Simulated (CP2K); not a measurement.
**Convergence test for Sb2S3 (Pnma, 20 atoms in the cell)**

```
CELL_PARAMETERS angstrom
     11.53580     0.00000     0.00000
      0.00000     3.75861     0.00000
      0.00000     0.00000    11.11252
ATOMIC_POSITIONS crystal
  Sb 0.85735 0.75000 0.46558
  Sb 0.14265 0.25000 0.53442
  Sb 0.64265 0.25000 0.96558
  Sb 0.35735 0.75000 0.03442
  Sb 0.96694 0.25000 0.17308
  Sb 0.03306 0.75000 0.82692
  Sb 0.53306 0.75000 0.67308
  Sb 0.46694 0.25000 0.32692
  S  0.87593 0.75000 0.06147
  S  0.12407 0.25000 0.93853
  S  0.62407 0.25000 0.56147
  S  0.37593 0.75000 0.43853
  S  0.04854 0.75000 0.37923
  S  0.95146 0.25000 0.62077
  S  0.45146 0.25000 0.87923
  S  0.54854 0.75000 0.12077
  S  0.30025 0.25000 0.18855
  S  0.69975 0.75000 0.81145
  S  0.19975 0.75000 0.68855
  S  0.80025 0.25000 0.31145
```

Computed with PBE, GPW, DZVP-MOLOPT-SR-GTH basis, GTH-PBE potentials (GTH_POTENTIALS) run with CP2K.

The starting cell comes from a database of computed structures (which also holds hypothetical and non-ambient phases and stackings), without a prior relaxation at this level. Its lattice was rescaled by a random factor within 2.5 % of one. Values carry the incompleteness of an atom-centred basis. In the base run, with a pressure of about 8 GPa the cell is away from its equilibrium volume at this level. In the base run, forces exceed 1 eV/Å. A gap is left out here, as mesh or smearing make it unsure.

Held fixed: CUTOFF = 400 Ry; REL_CUTOFF = 60 Ry; SMEAR/METHOD = FERMI_DIRAC; ELECTRONIC_TEMPERATURE = 116.05 K; KPOINTS/SCHEME = MONKHORST-PACK 1 3 1; XC_FUNCTIONAL = PBE; Sb/BASIS_SET = DZVP-MOLOPT-SR-GTH; Sb/POTENTIAL = GTH-PBE-q5; S/BASIS_SET = DZVP-MOLOPT-SR-GTH; S/POTENTIAL = GTH-PBE-q6; METHOD = GPW; EPS_DEFAULT = 1e-10; NGRIDS = 4; SCF_GUESS = ATOMIC; MAX_SCF = 100; ADDED_MOS = 18; MIXING/METHOD = BROYDEN_MIXING; MIXING/ALPHA = 0.3; MIXING/NBUFFER = 12.

ΔF is the free energy per atom less that of the last row (1e-12).

The series runs over EPS_SCF = 0.1; 0.01; 0.001; 0.0001; 1e-05; 1e-06; 1e-08; 1e-10; 1e-12.

**Question.** From which setting on does the pressure stay within 0.1 GPa of the last one?

**Answer.** From EPS_SCF = 0.01 on; the one before it is off by 0.18 GPa. The value it settles on is 7.93 GPa at this level of theory and with the other settings as held.

**Question.** From which setting on does the energy stay within 2 meV/atom of the last one?

**Answer.** From EPS_SCF = 0.01 on; the one before it is off by 110 meV/atom.

```csv
EPS_SCF,ΔF (meV/atom),pressure (GPa),largest force (eV/Å),iterations
0.1,111.5,7.75,1.282,2
0.01,0.51,7.89,1.177,4
0.001,0.03,7.92,1.188,6
0.0001,0.00,7.93,1.184,11
1e-05,0.00,7.93,1.184,13
1e-06,0.00,7.93,1.184,16
1e-08,0.00,7.93,1.184,21
1e-10,0.00,7.93,1.184,27
1e-12,0.00,7.93,1.184,34
```
